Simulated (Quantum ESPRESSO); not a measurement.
A self-consistent single point of P3Ir (Im-3, 16 atoms in the cell) with Quantum ESPRESSO.

Level of theory: PBEsol, PseudoDojo standard norm-conserving (PBESOL) pseudopotentials (plane waves; Quantum ESPRESSO).

```xyz
16
Lattice="4.0850 4.0850 4.0850 -4.0850 4.0850 4.0850 -4.0850 -4.0850 4.0850" Properties=species:S:1:pos:R:3 pbc="T T T"
P     -5.2733     1.1343     0.0000
P      1.1883     2.9507     4.0850
P     -2.8967     1.1343     0.0000
P     -1.1883     2.9507     4.0850
P     -1.1343     0.0000     5.2733
P     -2.9507     4.0850    -1.1883
P     -1.1343     0.0000     2.8967
P     -2.9507     4.0850     1.1883
P      0.0000     5.2733     1.1343
P     -4.0850    -1.1883     2.9507
P      0.0000     2.8967     1.1343
P     -4.0850     1.1883     2.9507
Ir     2.0425     2.0425     2.0425
Ir    -2.0425     2.0425    -2.0425
Ir    -2.0425     2.0425     2.0425
Ir    -2.0425    -2.0425     2.0425
```

Reference input (self-consistent single point, DFT, PBEsol, plane waves, PseudoDojo standard norm-conserving (PBESOL) pseudopotentials): ecutwfc = 70 Ry; occupations = smearing; smearing = marzari-vanderbilt; degauss = 0.0036749 Ry; potentials = {P: P.upf, Ir: Ir.upf}; K_POINTS = automatic 3 3 3 0 0 0; conv_thr = 1e-11 Ry; mixing_beta = 0.7. This run's input differs from it in these lines:

```diff
@@ -16,3 +16,3 @@
  smearing = 'marzari-vanderbilt'
- degauss = 0.0036749
+ degauss = 0.036749
 /
```

Output (repeated stretches shortened):

```
     Self-consistent Calculation

     iteration #  1     ecut=    70.00 Ry     beta= 0.70

     Threshold (ethr) on eigenvalues was too large:
     Diagonalizing with lowered threshold

     total energy              =   -1085.72388876 Ry
     estimated scf accuracy    <       0.46268204 Ry

     iteration #  2     ecut=    70.00 Ry     beta= 0.70
     Minimization algorithm failed to find Fermi energy: reverting to bisection
     Possible cause: smearing is larger than the electronic band-gap.

     total energy              =   -1085.61206813 Ry
     estimated scf accuracy    <       1.02765203 Ry

     iteration #  3     ecut=    70.00 Ry     beta= 0.70

     WARNING: integrated charge=   128.00166921, expected=   128.00000000

     total energy              =   -1085.84045123 Ry
     estimated scf accuracy    <       0.06540677 Ry

   [... 6 blocks of this kind left out ...]

     iteration # 10     ecut=    70.00 Ry     beta= 0.70

     WARNING: integrated charge=   128.00369052, expected=   128.00000000

     total energy              =   -1085.84665524 Ry
     estimated scf accuracy    <          1.3E-09 Ry

     iteration # 11     ecut=    70.00 Ry     beta= 0.70
     End of self-consistent calculation

     the Fermi energy is    11.8229 ev

     WARNING: integrated charge=   128.00369002, expected=   128.00000000

!    total energy              =   -1085.84665503 Ry
     estimated scf accuracy    <          5.6E-12 Ry
     smearing contrib. (-TS)   =       0.00277150 Ry
     internal energy E=F+TS    =   -1085.84942654 Ry

     convergence has been achieved in  11 iterations

     Forces acting on atoms (cartesian axes, Ry/au):

     atom    1 type  1   force =    -0.00384171    0.01118707   -0.00000000
     atom    2 type  1   force =     0.00384171   -0.01118707    0.00000000
     atom    3 type  1   force =     0.00384171    0.01118707   -0.00000000
     atom    4 type  1   force =    -0.00384171   -0.01118707    0.00000000
   [... lines left out ...]

     Total force =     0.040975     Total SCF correction =     0.000005

          total   stress  (Ry/bohr**3)                   (kbar)     P=      -97.94
  -0.00066581   0.00000000   0.00000000          -97.94        0.00        0.00
   0.00000000  -0.00066581   0.00000000            0.00      -97.94        0.00
   0.00000000   0.00000000  -0.00066581            0.00        0.00      -97.94

   JOB DONE.
```

The run converged in 11 iterations. Against the reference run the free energy rises by 1.3 meV/atom, the pressure stays at -9.79 GPa and the largest force goes from 0.317 to 0.304 eV/Å. The full log also holds: “WARNING: integrated charge=   128.00166921, expected=   128.00000000”. The run ends with 128.0037 electrons instead of 128: at this wide smearing the Fermi level found doesn't give the right electron count. With a Fermi energy near 12 eV, the surplus charge alone can shift the energy by more than the 1.3 meV/atom, so neither the size nor the sign of that rise measures the effect of smearing.

The starting cell comes from a database of computed structures (which also holds hypothetical and non-ambient phases and stackings), without a prior relaxation at this level. Its lattice was rescaled by a random factor within 2.5 % of one. Spin polarisation is off. With a pressure of about -10 GPa the cell is away from its equilibrium volume at this level.

Cost on one core of a shared machine: roughly 4 min.
